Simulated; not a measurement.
TiC, response to strain

The reference is TiC in the rock salt structure (space group Fm-3m, No. 225; a = 4.2609 Å; relaxed with 0.1 eV smearing). Axes: x, y, z lie along the cube axes.

Strains are applied to the cell and any free atomic positions relax; under biaxial strain the out-of-plane vector relaxes too.

The values are results of LDA, PAW, 420 eV (no spin-orbit coupling), not measurements.

Candidates:
(a) biaxial strain +1.25 %, plane normal [111], relaxed out of plane
(b) biaxial strain −2.08 %, plane normal [111], relaxed out of plane
(c) biaxial strain −0.42 %, plane normal [111], relaxed out of plane
(d) biaxial strain +2.08 %, plane normal [111], relaxed out of plane
(e) biaxial strain +1.67 %, plane normal [111], relaxed out of plane

**Question.** Order them by out-of-plane strain, lowest first.

**Answer.** (d) biaxial strain +2.08 %, plane normal [111], relaxed out of plane (-1.30 %), (e) biaxial strain +1.67 %, plane normal [111], relaxed out of plane (-1.05 %), (a) biaxial strain +1.25 %, plane normal [111], relaxed out of plane (-0.78 %), (c) biaxial strain −0.42 %, plane normal [111], relaxed out of plane (+0.26 %), (b) biaxial strain −2.08 %, plane normal [111], relaxed out of plane (+1.31 %)

No phonon test of stability was made. The final runs are not spin-polarised.
